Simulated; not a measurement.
## Variants of one calculation on SiO₂ (P4_2/mnm, 6 atoms in the cell)

```yaml
crystal:
  lattice:
    - [4.25434, 0.00000, 0.00000]
    - [0.00000, 4.25434, 0.00000]
    - [0.00000, 0.00000, 2.70696]
  atoms:
    - { symbol: Si, position: [0.50000, 0.50000, 0.50000] }
    - { symbol: Si, position: [0.00000, 0.00000, 0.00000] }
    - { symbol: O, position: [0.69316, 0.69316, 0.00000] }
    - { symbol: O, position: [0.30684, 0.30684, 0.00000] }
    - { symbol: O, position: [0.80684, 0.19316, 0.50000] }
    - { symbol: O, position: [0.19316, 0.80684, 0.50000] }
```

Base run A: HSE06, default PAW files made with PBE, self-consistent single point.

Its settings: basis.ecutwfc = 30.9 Ry; kpoints.mp_grid.grid = 5 5 8; hamiltonian.xc = hse06; hamiltonian.pseudopotentials = {kind: paw} (the program's default PAW files); scf.occupations.method = fixed.

The starting cell comes from a database of computed structures (which also holds hypothetical and non-ambient phases and stackings), without a prior relaxation at this level. Its lattice was rescaled by a random factor within 2.5 % of one. In the base run, with a pressure of about -16 GPa the cell is away from its equilibrium volume at this level. The program's pressure includes its estimate of the finite-basis (Pulay) stress.

ΔF is the free energy per atom less that of run A. A dash stands where there is no value to compare (another energy zero or no entropy term, no result, no spin, no clean gap, or a mesh too coarse for one). Total energies depend on the potentials, the functional and any Hubbard or dispersion term, so they are compared only between runs that share all of them.

Run A gave: pressure (GPa) -15.69; largest force (eV/Å) 0.266; gap on the mesh (eV) 6.827; k-points 30.

Runs:
- B: hamiltonian.xc: hse06 → pbe [PBE]
- C: hamiltonian.xc: hse06 → pbe0 [PBE0]
- D: kpoints.mp_grid.grid: 5 5 8 → 4 4 6; kpoints.mp_grid.shift: default → 0.5 0.5 0.5
- E: scf.convergence.dr2_threshold: default (1e-07 eV) → 1e-06 eV
- F: scf.mixing.preconditioner: default (the program chose none) → kerker; scf.mixing.q_tf: default → 1.5
- G: scf.mixing.algorithm: default (the program chose MSR1) → anderson; scf.mixing.beta: default → 0.02

**Question.** What does run D change against A?

**Answer.** The free energy hardly moves (within 1 meV/atom), the pressure hardly changes (-15.69 to -15.68 GPa), the largest force stays at 0.266 eV/Å and the gap on the mesh goes from 6.827 to 7.923 eV. That rise is only one of sampling: the shifted mesh leaves out Γ, where both band edges of run A lie, so the crystal's own gap has not changed.

**Question.** What does run C change against A?

**Answer.** The pressure moves little (-15.69 to -15.74 GPa), the largest force moves little (0.266 to 0.267 eV/Å) and the gap on the mesh goes from 6.827 to 7.592 eV.

```
run  ΔF (meV/atom)  pressure (GPa)  largest force (eV/Å)  gap on the mesh (eV)  k-points
---  -------------  --------------  --------------------  --------------------  --------
A             0.00          -15.69                 0.266                 6.827        30
B                –           -4.41                 0.112                 4.775        30
C                –          -15.74                 0.267                 7.592        30
D            -0.04          -15.68                 0.266                 7.923         9
E             0.00          -15.69                 0.266                 6.827        30
F             0.00          -15.69                 0.266                 6.827        30
G             0.00          -15.69                 0.266                 6.827        30
```

Keys are those of the program.
